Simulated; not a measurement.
```xyz
6
Lattice="4.2144 0.0000 0.0000 -2.1072 3.6497 0.0000 0.0000 0.0000 10.0078" Properties=species:S:1:pos:R:3 pbc="T T T"
Ga     0.0000     0.0000    -0.0642
As     0.0000     0.0000     2.4275
Ga     0.0000     2.4332     3.2012
As     0.0000     2.4332     5.6798
In     2.1072     1.2166     6.6647
P      2.1072     1.2166     9.2483
```

Method: PBE (plane waves to 420 eV, PAW). Spin–orbit coupling is left out; PBE gaps are too small against experiment. Its k-point mesh 9×9×3, Fermi–Dirac width 0.01 eV.

### Question
This cell holds two materials in layers. Name them, and give its gap.

### Answer
A (111) superlattice of 2 double layers of GaAs and 1 of InP (both in the zinc blende type), in-plane lattice that of InP; the cell holds Ga2As2In1P1.
```
Item                                                                                    Result
-----------------------------------------------------------------------  ---------------------
strain of bulk GaAs held on this lattice, in plane and along the normal  +3.73 %, then -1.45 %
PBE gap of the superlattice over the mesh and listed points off it               under 0.05 eV
```
